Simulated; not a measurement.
Worked example: self-consistent single point of a (110) slab of Zn (cut from a parent of space group no. 194; 16 atoms in the cell).

Level of theory: PBE, PAW files (plane waves).

The change in words: lattice scaled in the plane by 0.97; basis.ecutwfc: 30.9 Ry → 18.4 Ry. Reference geometry:
```yaml
crystal:
  lattice:
    - [4.88045, 0.00000, 0.00000]
    - [0.00000, 9.06606, 0.00000]
    - [0.00000, 0.00000, 14.18470]
  atoms:
    - { symbol: Zn, position: [0.93333, 0.00000, 0.35249] }
    - { symbol: Zn, position: [0.93333, 0.50000, 0.35249] }
    - { symbol: Zn, position: [0.26667, 0.75000, 0.35249] }
    - { symbol: Zn, position: [0.60000, 0.25000, 0.35249] }
    - { symbol: Zn, position: [0.43333, 0.00000, 0.45083] }
    - { symbol: Zn, position: [0.43333, 0.50000, 0.45083] }
    - { symbol: Zn, position: [0.76667, 0.75000, 0.45083] }
    - { symbol: Zn, position: [0.10000, 0.25000, 0.45083] }
    - { symbol: Zn, position: [0.93333, 0.00000, 0.54917] }
    - { symbol: Zn, position: [0.93333, 0.50000, 0.54917] }
    - { symbol: Zn, position: [0.26667, 0.75000, 0.54917] }
    - { symbol: Zn, position: [0.60000, 0.25000, 0.54917] }
    - { symbol: Zn, position: [0.43333, 0.00000, 0.64751] }
    - { symbol: Zn, position: [0.43333, 0.50000, 0.64751] }
    - { symbol: Zn, position: [0.76667, 0.75000, 0.64751] }
    - { symbol: Zn, position: [0.10000, 0.25000, 0.64751] }
```

Reference input (self-consistent single point, DFT, PBE, plane waves, PAW files): basis.ecutwfc = 30.9 Ry; kpoints.mp_grid.grid = 7 4 1; hamiltonian.xc = pbe; hamiltonian.pseudopotentials = {kind: paw} (the program's default PAW files); scf.occupations.method = cold; scf.occupations.width = 0.0037 Ry; efield.axis = 3; efield.dipole_correction = true. This run's input differs from it in these lines:

Input:
```diff
@@ -3,4 +3,4 @@
   lattice:
-    - [4.88044900, 0.00000000, 0.00000000]
-    - [0.00000000, 9.06606100, 0.00000000]
+    - [4.73403600, 0.00000000, 0.00000000]
+    - [0.00000000, 8.79407900, 0.00000000]
     - [0.00000000, 0.00000000, 14.18470000]
@@ -24,3 +24,3 @@
 basis:
-  ecutwfc: 30.9 Ry
+  ecutwfc: 18.4 Ry
 kpoints:
```

Log, with long lists cut:

```
SCF iter   1: F=—  HF=-53086.542575 eV  |F-HF|=—  |Δ(HF+E_count)|=         —  Δρ=3.34e-2  dr2=5.64e0  ethr=2.87e-3  p=0.000 e·Å  D=8.76e-14 V/Å  ΔV_dip=-0.00 eV  dr2_dipole=2.35e-12  V_vac-E_F(+/−)=4.05/4.05 eV  ⟨swp⟩=2.2  Hψ=9672  notcnv=0
all-band conjugate gradients solve this SCF's bands
efield: sawtooth ramp at fractional position 0.9500 (placed from the atoms, in the widest stretch of the axis that holds none …
   [... lines left out ...]
SCF 1 converged in 12 iterations: F = -53083.657636 eV  dr2 = 3.35e-8
Stability not checked (fill_not_monotonic)
Free energy (F): -53083.657636 eV
Internal energy: -53083.648880 eV  (E = F + TS)
E sigma→0 (E₀):  -53083.654717 eV
Entropy (-TS):   -0.008756 eV (-0.547 meV/atom)
Fermi energy:    2.255862 eV
Dipole field:    D = -0.000033 V/Å  (p = -0.000109 e·Å, saw-weighted, corrected)
Work function:   Φ+ = withheld (plateau slope 4.0e-2 eV/Å)   Φ− = withheld (plateau slope 2.5e-2 eV/Å)
Levels:          The Fermi level and band energies are counted from a zero that moves with the ramp; work functions are not
   [... lines left out ...]
  atom  10  Zn     0.00000000     0.00000000     0.59277947
  atom  11  Zn    -0.28478732     0.00000000     0.53717227
  atom  12  Zn     0.28478732     0.00000000     0.53717227
  atom  13  Zn     0.00000000    -0.00000000     0.30560838
  atom  14  Zn     0.00000000     0.00000000     0.30560838
  atom  15  Zn    -0.07760422     0.00000000     0.30413452
  atom  16  Zn     0.07760422     0.00000000     0.30413452
```

The run converged in 12 iterations. Against the reference run the free energy goes up by 1.00 eV/atom and the largest force goes from 0.477 to 0.608 eV/Å.

The starting cell was generated: these elements placed on a structure prototype, without a prior relaxation; here it is a hypothetical double-hcp stacking (ABAC), not the hcp structure of real zinc, which has the same space group. The slab is cut from that crystal, and its faces are unrelaxed. Its lattice was rescaled in the plane by a random factor within 2.5 % of one. For this run, on top of that: lattice scaled in the plane by 0.97. The cutoff lies below the one recommended for these files, and nearly all of the rise in energy comes from this too small basis, not from the compression. The forces aren't converged either, so their change can't be put down to the strain.
